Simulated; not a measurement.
BP: response to strain

The parent structure is BP in the zinc blende structure (space group F-43m, No. 216; a = 4.520 Å). Axes: x, y, z lie along the cube axes.

Strains are applied to the cell and any free atomic positions relax; under biaxial strain the out-of-plane vector relaxes too.

All numbers come from PBEsol, no spin-orbit coupling.

Candidates:
(a) biaxial strain +1.25 %, plane normal [111], relaxed out of plane
(b) biaxial strain −2.08 %, plane normal [111], relaxed out of plane
(c) biaxial strain −2.50 %, plane normal [111], relaxed out of plane
(d) biaxial strain +0.83 %, plane normal [111], relaxed out of plane

For the base:

```
Quantity   Result
--------  -------
Band gap  1.11 eV
```

### Question
Order them by band gap, lowest first.

### Answer
(c) biaxial strain −2.50 %, plane normal [111], relaxed out of plane (0.87 eV), (b) biaxial strain −2.08 %, plane normal [111], relaxed out of plane (0.93 eV), (a) biaxial strain +1.25 %, plane normal [111], relaxed out of plane (1.05 eV), (d) biaxial strain +0.83 %, plane normal [111], relaxed out of plane (1.07 eV)

No phonon test of stability was made.
